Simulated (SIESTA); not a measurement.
# SIESTA on FeO (Fm-3m, 4 atoms in the cell)

No slip was planted in this input, yet its SCF did not converge at the first settings. Method: DFT, GGA revPBE+U, numerical atomic orbitals DZP, PseudoDojo PBE standard norm-conserving potentials (rewritten from UPF to PSML).

The input file:

```
# files in the folder: Fe.psml O.psml (PseudoDojo PBE standard)
SystemName  FeO
SystemLabel FeO

NumberOfAtoms                4
NumberOfSpecies              2
%block ChemicalSpeciesLabel
  1 26 Fe
  2 8 O
%endblock ChemicalSpeciesLabel
LatticeConstant              1.0 Bohr
%block LatticeVectors
     8.278249535    4.139123823    4.139123823
     4.139123823    8.278249535    4.139123823
     4.139123823    4.139123823    8.278249535
%endblock LatticeVectors
AtomicCoordinatesFormat      Ang
%block AtomicCoordinatesAndAtomicSpecies
     0.000000000    0.000000000    0.000000000  1
     4.380660500    4.380660500    4.380660500  1
     2.190330250    2.190330250    2.190330250  2
     6.570990750    6.570990750    6.570990750  2
%endblock AtomicCoordinatesAndAtomicSpecies

XC.functional                GGA
XC.authors                   revPBE
PAO.BasisSize                DZP
PAO.EnergyShift              0.005 Ry
MeshCutoff                   300 Ry
%block kgrid.MonkhorstPack
    6   0   0  0.0
    0   6   0  0.0
    0   0   6  0.0
%endblock kgrid.MonkhorstPack
OccupationFunction           MP
OccupationMPOrder            0
ElectronicTemperature        50.0 meV
Spin                         polarized
%block DM.InitSpin
  1 +4.00
  2 -4.00
  3 +0.00
  4 +0.00
%endblock DM.InitSpin
DFTU.ProjectorGenerationMethod 2
DFTU.CutoffNorm              0.9
DFTU.FirstIteration          true
%block DFTU.proj
  Fe 1
  n=3 2
  5.30 0.00
  0.00 0.00
%endblock DFTU.proj

MaxSCFIterations             150
SCF.Mixer.Method             Broyden
SCF.Mixer.Weight             0.1
SCF.Mixer.History            8
SCF.DM.Tolerance             1.0E-05
Diag.ParallelOverK           true
WriteForces                  true
Charge.Mulliken              end
```

Log, with long lists cut:

```
        iscf     Eharris(eV)        E_KS(eV)     FreeEng(eV)     dDmax    Ef(eV) dHmax(eV)
   scf:    1    -7677.974190    -7703.368908    -7703.374293  0.489442 -0.699227 12.038231
     spin moment: {S} , |S| = {        0.0        0.0   -0.00000 }    -0.00000
   scf:    2    -7716.809203    -7710.815622    -7710.820441  0.277118 -1.180869  7.473733
     spin moment: {S} , |S| = {        0.0        0.0    0.00000 }     0.00000
   scf:    3    -7716.592207    -7715.591479    -7715.596583  0.148612 -2.098677  0.602911
     spin moment: {S} , |S| = {        0.0        0.0   -0.00000 }    -0.00000
hubbard_term: recalculating local occupations    2
hubbard_term: maximum change in local occup.    0.109870
hubbard_term: recalculating Hamiltonian
   [... lines left out ...]
   scf:  148    -7715.725780    -7715.725780    -7715.728962  0.000015 -3.140287  0.000515
     spin moment: {S} , |S| = {        0.0        0.0    0.00001 }     0.00001
hubbard_term: recalculating local occupations  132
hubbard_term: maximum change in local occup.    0.000321
   scf:  149    -7715.725779    -7715.725779    -7715.728962  0.000014 -3.140285  0.000490
     spin moment: {S} , |S| = {        0.0        0.0    0.00001 }     0.00001
hubbard_term: recalculating local occupations  133
hubbard_term: maximum change in local occup.    0.000323
   scf:  150    -7715.725779    -7715.725779    -7715.728961  0.000013 -3.140284  0.000465
     spin moment: {S} , |S| = {        0.0        0.0    0.00001 }     0.00001
SCF_NOT_CONV: SCF did not converge in maximum number of steps (required).
SCF_NOT_CONV: SCF did not converge in maximum number of steps (required).
Geom step, scf iteration, dDmax, dHmax:    0   150      0.000013     0.000034
Geom step, scf iteration, dDmax, dHmax:    0   150      0.000013     0.000034

ABNORMAL_TERMINATION
ABNORMAL_TERMINATION
Stopping Program from Node:    0
Stopping Program from Node:    0
```

Task: Which changes of the SCF settings fix it?

Result: Several changes could work. Of those tried, any one of these three did: (1) SCF.Mixer.Method: Broyden → Pulay with SCF.Mix: default → density; (2) SCF.Mixer.History: 8 → 3; (3) SCF.Mixer.History: 8 → 2. MaxSCFIterations was also raised from 150 to 300 in each, but all three converged within 60 iterations, so the higher limit wasn't needed.

| change | ending | iterations | energy (eV/atom) | net moment (μB/atom) |
|---|---|---|---|---|
| MaxSCFIterations: 150 → 300; SCF.Mixer.Method: Broyden → Pulay; SCF.Mix: default → density | converged | 55 | -1928.9323 | 0.00 |
| MaxSCFIterations: 150 → 300; SCF.Mixer.Method: Broyden → Pulay; SCF.Mix: default → Hamiltonian | time limit | 192 | – | – |
| MaxSCFIterations: 150 → 300; SCF.Mixer.History: 8 → 3 | converged | 42 | -1928.9322 | 0.00 |
| MaxSCFIterations: 150 → 300; SCF.Mixer.History: 8 → 2 | converged | 60 | -1928.9323 | 0.00 |
| OccupationFunction: MP → FD; OccupationMPOrder: 0 → default; ElectronicTemperature: 50 meV → 200 meV | not converged | 150 | – | – |

The starting cell has typed, rounded lattice constants, without a prior relaxation at this level. Its lattice was rescaled by a random factor within 2.5 % of one.
